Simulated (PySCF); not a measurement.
PySCF 2.14.0, R2SCAN/def2-svp, df: Al(NMe2)(OAc)(OH) (CC(=O)[O][Al]([OH])[N](C)C), 19 atoms. The geometry is a generated start, not checked to be a minimum at this level.

| Quantity | Result |
|---|---|
| task | energy and gradient |
| method | r2scan |
| basis | def2-svp |
| two-electron scheme | density fitting |
| mol.max_memory | 7000 MB |
| mf.init_guess | minao (default) |
| mf.DIIS | CDIIS (default) |
| mf.diis_space | 8 (default) |
| mf.conv_tol | 1e-09 (default) |
| basis functions (reference run) | 180 |
| grid points (reference run) | 1551816 |

```xyz
19

Al    -0.4542     0.8386     0.0702
N      0.9224     0.2964     1.0756
C      1.3138     1.0605     2.2373
C      1.7326    -0.8909     0.8949
H      1.2104     0.4706     3.1564
H      2.3542     1.3964     2.1655
H      0.6699     1.9337     2.3116
H      2.7916    -0.6293     0.7720
H      1.6473    -1.5625     1.7596
H      1.4003    -1.4257     0.0047
O     -1.6505    -0.6091    -0.3627
C     -1.1978    -0.5001    -1.5284
C     -1.7362    -1.3540    -2.6319
O     -0.2942     0.3426    -1.7656
H     -0.9353    -1.6216    -3.3152
H     -2.4751    -0.7718    -3.1807
H     -2.2154    -2.2380    -2.2218
O     -1.2970     2.2374     0.1916
H     -1.7867     3.0266     0.3669
```
Charge 0, spin multiplicity 1.

Differences are taken against the run with mf.grids.level = 8; no run here is proven converged. Each setting ran once; only counts and results are compared.

Measured:

```
setting                       grid points  energy against the reference  difference in forces (largest component)
----------------------------  -----------  ----------------------------  ----------------------------------------
the reference                     1551816                             —                                         —
mf.grids.level = 6                 911216              −0.0074 meV/atom                                 1.7 meV/Å
mf.grids.level = 5                 621408              +0.0090 meV/atom                                 3.9 meV/Å
mf.grids.level = 4                 412864               +0.011 meV/atom                                10.0 meV/Å
mf.grids.level = 3 (default)       229880               −0.030 meV/atom                                  14 meV/Å
mf.grids.level = 2                 155064                −0.29 meV/atom                                  37 meV/Å
mf.grids.level = 0                  16488                 +230 meV/atom                                 720 meV/Å
```

### Question
Estimate the difference from the reference for mf.grids.level = 1.

### Answer
grid points: 72456; energy against the reference: +0.93 meV/atom; difference in forces (largest component): 98 meV/Å. Total energies are compared; such shifts often cancel in part in energy differences. The gradients leave out the derivatives of the grid weights.
